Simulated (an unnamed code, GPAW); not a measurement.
One structure in several programs: ZnInGaO₄ (R3m, 7 atoms in the cell)

Self-consistent single point.

```
ZnInGaO4
1.0
    1.67814     0.96888     8.85163
   -1.67814     0.96888     8.85163
    0.00000    -1.93775     8.85163
In Ga Zn O
1 1 1 4
Cartesian
  0.00000   0.00000   0.00000
  0.00000   0.00000  20.78983
  0.00000   0.00000   5.76507
  0.00000   0.00000  23.15056
  0.00000   0.00000   3.40434
  0.00000   0.00000  18.77963
  0.00000   0.00000   7.77528
```

Shared settings, as the unnamed code writes them: kpoints.mp_grid.grid = 3 3 3; scf.occupations.method = fermi_dirac; scf.occupations.width = 0.1 eV. Potentials and cutoffs stand in the table.

```tsv
code	model	largest force (eV/Å)	cutoff
GPAW	PBE, GPAW PAW datasets PBE (gpaw-data 1.0.1)	1.462	900 eV
unnamed code	PBE, PAW files	1.705	default
```

Size of the force on each atom (eV/Å): Sizes of forces hide their directions.

| code | In1 | Ga2 | Zn3 | O4 | O5 | O6 | O7 |
|---|---|---|---|---|---|---|---|
| GPAW | 1.353 | 0.768 | 0.377 | 1.454 | 0.914 | 1.462 | 1.115 |
| unnamed code | 1.348 | 0.681 | 0.395 | 1.420 | 1.080 | 1.705 | 1.066 |

No clean gap comes from GPAW and the unnamed code: levels at the Fermi energy touch, overlap or are partly filled at this smearing.

The spread over the programs that give each value: largest force within 0.243 eV/Å.

On the base mesh (7 7 7) the same programs gave: largest force 1.534 eV/Å (GPAW) and 1.736 eV/Å (unnamed code).

The values differ from the base mesh's, so the mesh still matters here: the table compares the programs at equal mesh and smearing, each with its own potentials and cutoff.

The starting cell was generated: these elements placed on a structure prototype, without a prior relaxation; it need not be a known phase or ordering of this composition. Its lattice was rescaled by a random factor within 2.5 % of one.

Left out of this page: CP2K (on another mesh).

Keys are those of the unnamed code.
